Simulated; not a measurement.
Band-edge transport in semiconductors and insulators: GeO$_{2}$ (P4_2/mnm) under several functionals (unnamed code without spin-orbit coupling). The PBE cell:

```xyz
6
Lattice="4.4875 0.0000 0.0000 0.0000 4.4875 0.0000 0.0000 0.0000 2.9050" Properties=species:S:1:pos:R:3 pbc="T T T"
Ge     2.2437     2.2437     1.4525
Ge     0.0000     0.0000     0.0000
O      3.1092     3.1092     0.0000
O      1.3783     1.3783     0.0000
O      3.6220     0.8654     1.4525
O      0.8654     3.6220     1.4525
```

```json
[
 {"Functional": "PBE", "cell relaxed with": "PBE", "volume (Å³/atom)": "9.75", "band gap": "1.23 eV", "electron conductivity mass": "0.22 mₑ", "hole conductivity mass": "1.44 mₑ", "Seebeck coefficient, n-type 1e19 cm⁻³": "-123 μV/K"},
 {"Functional": "PBEsol", "cell relaxed with": "PBEsol", "volume (Å³/atom)": "9.42", "band gap": "1.56 eV", "electron conductivity mass": "0.24 mₑ", "hole conductivity mass": "1.36 mₑ", "Seebeck coefficient, n-type 1e19 cm⁻³": "-132 μV/K"},
 {"Functional": "r2SCAN", "cell relaxed with": "PBEsol", "volume (Å³/atom)": "9.42", "band gap": "2.33 eV", "electron conductivity mass": "0.26 mₑ", "hole conductivity mass": "1.40 mₑ", "Seebeck coefficient, n-type 1e19 cm⁻³": "-141 μV/K"}
]
```

For the band gap, PBE gives 1.23 eV and r2SCAN 2.33 eV: PBE lies 47 % below, each on the cell named in its row, so the difference includes that of the cells.

Masses are for dilute carriers at 300 K, harmonic means over directions unless an axis is named. Seebeck coefficients are for the stated density at 300 K, with one relaxation time for all states and whether or not that doping can be reached. Spin-orbit coupling is left out; it matters little here, since the valence band edge is mostly O 2p.
